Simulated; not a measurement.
PdAl (P2_13), PBEsol, DFPT electron-phonon coupling, linearised Boltzmann equation: phonon-limited resistivity 13.5 μΩ·cm at 300 K, 18.6 μΩ·cm at 400 K.

Task: What is the classical skin depth at 1 GHz (nonmagnetic, μ₀ = 1.257×10⁻⁶ H/m)?

Result: δ = √(ρ/(π f μ₀)) = 5850 nm.

Task: Estimate the electronic thermal conductivity at 300 K by the Wiedemann-Franz law (L₀ = 2.44×10⁻⁸ W·Ω/K²).

Result: L₀T/ρ = 2.44×10⁻⁸ × 300/(13.5×10⁻⁸) = 54.2 W/(m·K). Inelastic scattering puts the true Lorenz number somewhat under L₀ near and below the Debye temperature.

Task: What temperature coefficient of resistance follows, and how does it compare with 1/T?

Result: (ρ₄₀₀ − ρ₃₀₀)/(100 K × ρ₃₀₀) = 3.78×10⁻³ K⁻¹, against 1/T = 3.33×10⁻³ K⁻¹ for a resistivity proportional to T. It lies higher because phonons are still being populated at 300 K; impurities would add a constant and lower it.

A metal at this level (no band gap). Only scattering by harmonic phonons is included (no impurities, grain boundaries, electron-electron scattering or thermal expansion). Spin-orbit coupling is left out. Halving the electron mesh (20x20x20) moves the resistivity by up to 1 % at 300 K. Smearing 0.20 eV; phonons on a 3x3x3 q mesh, which this run doesn't test.
